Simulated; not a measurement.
Start from InAs in the zinc blende structure (space group F-43m, No. 216; a = 6.109 Å). Axes: x, y, z lie along the cube axes.

Calculations: r2SCAN, no spin-orbit coupling.

Base values:

| Property | Value |
|---|---|
| Shortest interatomic distance | 2.645 Å |
| Valley order | Γ 0.08 eV; L along ⟨111⟩ 1.25 eV |
| Pressure | 0.0 GPa |

Modification: the symmetric strain tensor [0.0048 0.0027 0.0031; 0.0027 -0.0007 0.0012; 0.0031 0.0012 0.0039], atoms relaxed at fixed cell.

### Question
Estimate the effect on the shortest interatomic distance, valley order, pressure and energy relative to the base.

### Answer
The shortest interatomic distance rises by 0.0042 Å (2.645 Å → 2.650 Å); the valley order (the lowest conduction-band minima on the path, energy above the VBM, named in the base's zone) changes from Γ 0.08 eV; L along ⟨111⟩ 1.25 eV to Γ 0.02 eV; L along [1-1-1] 1.17 eV; L along [11-1] 1.19 eV; L along [1-11] 1.20 eV; the pressure (mean of the normal stresses, compression positive) goes from zero to -0.4 GPa; the energy increases by 0.6 meV/atom.

The levels and masses belong to the bands next to the band gap. No phonon test of stability was made. The final runs are not spin-polarised. The strained crystal's gap at Γ, 0.02 eV, is smaller than the smearing width of 0.05 eV.
